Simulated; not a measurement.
Response to strain in CsPbBr3

Consider CsPbBr₃ in the cubic perovskite structure (space group Pm-3m, No. 221; a = 6.0028 Å). Axes: x, y, z lie along the cube axes.

Strains are applied to the cell and any free atomic positions relax.

Level of theory: plane-wave PAW DFT at the PBE level (unnamed code 420 eV), no SOC.

Notes on the quantities. energy relative to the base: free energy F.

```csv
case,band gap,volume per atom,hole mass,energy relative to the base
base,1.78 eV,43.26 Å³,0.18 mₑ (at R),0 meV/atom
uniaxial strain ε_zz = −3.00 %,1.59 eV,41.96 Å³,"0.14 mₑ along z, 0.17 mₑ across (at R)",+5.8 meV/atom
uniaxial strain ε_zz = −2.40 %,1.64 eV,42.22 Å³,"0.14 mₑ along z, 0.17 mₑ across (at R)",+3.6 meV/atom
uniaxial strain ε_zz = −1.80 %,1.68 eV,42.48 Å³,"0.15 mₑ along z, 0.17 mₑ across (at R)",+2.0 meV/atom
uniaxial strain ε_zz = −1.20 %,1.71 eV,42.74 Å³,"0.16 mₑ along z, 0.18 mₑ across (at R)",+0.9 meV/atom
uniaxial strain ε_zz = −0.60 %,1.75 eV,43.00 Å³,–,+0.2 meV/atom
```

With Pb present, leaving out spin-orbit coupling can change the band edges. Effective masses come from finite differences of ±0.01 Å⁻¹. Whether these cells are dynamically stable was not tested. Many cubic perovskites are stable only at high temperature; tilts and polar distortions were not tested. This is not the structure that CsPbBr3 has at room temperature and ambient pressure.
